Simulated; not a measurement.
**Step by step: energy of configuration A over configuration B**

This concerns the energy of configuration A over configuration B. The value is E(A) − E(B).

A: a slab of Al2O3 (corundum, R-3c) cut along (0001), 98 atoms, hexagonal cell of 9.56 Å (79.1 Å²), symmetry P1 within 0.02 Å, 10.3 Å thick under 16 Å of vacuum, in-plane vectors held at the crystal's; planes from bottom to top: H7 | H5O12 | Al8 | O12 | Al4 × 2 | O12 | Al8 | H11O11F | H | O | H, its two faces unlike (dipole correction applied); added, foreign or displaced atoms, above the top plane and below the bottom plane and within the planes: six times H bound to 1 O at 0.98 Å; 13 times H bound to 1 O at 0.97 Å; three times H bound to 1 O at 0.96 Å; H bound to 1 O at 0.99 Å; F bound to 2 Al at 1.84–1.97 Å; H2O with no bond to the solid's Al (shortest H···Al distance 2.82 Å), lying over the plane of OH and F; spin state with PBE: run without spin.

B: a slab of Al2O3 (corundum, R-3c) cut along (0001), 98 atoms, hexagonal cell of 9.56 Å (79.1 Å²), symmetry P1 within 0.02 Å, 9.6 Å thick under 17 Å of vacuum, in-plane vectors held at the crystal's; planes from bottom to top: H7 | H5O12 | Al8 | O12 | Al4 × 2 | O12 | Al8 | H4O12 | H8 | H | F, its two faces unlike (dipole correction applied); added, foreign or displaced atoms, above the top plane and below the bottom plane and within the planes: two times H bound to 1 O at 0.96 Å; seven times H bound to 1 O at 0.98 Å; 14 times H bound to 1 O at 0.97 Å; H bound to 1 O at 0.99 Å; HF with no bond to the solid, its nearest contact H···O 1.45 Å; spin state with PBE: run without spin.

Method: PAW, neutral cells at 0 K with nuclei at rest, on structures from PBE+D3(BJ). The program runs with its default PAW set. Other levels take these structures. The lattices are those relaxed with PBE+D3(BJ), so at other levels the solids can be strained, which adds to the spread. Larger cells are relaxed from a start prepared with the learned potential CHGNet, on a coarser mesh till forces fall under 0.03 eV/Å, which some starts already meet. The PAW files were made for PBE and serve at the other functionals too. Space groups of crystals are read within 0.01 Å.

Total energies of the cells in eV, at zero smearing width. They compare only within one column; the weights balance every element.

| cell | atoms | weight | r2SCAN+D4 | RPBE |
|---|---|---|---|---|
| A: Al2O3(0001) slab with F + 23 H + H2O | 98 | +1 | -41583.02824 | -41589.91581 |
| B: Al2O3(0001) slab with 24 H + HF | 98 | −1 | -41582.66459 | -41589.50607 |

r2SCAN+D4: (-41583.02824) − (-41582.66459) = -0.364 eV.

RPBE: (-41589.91581) − (-41589.50607) = -0.410 eV.
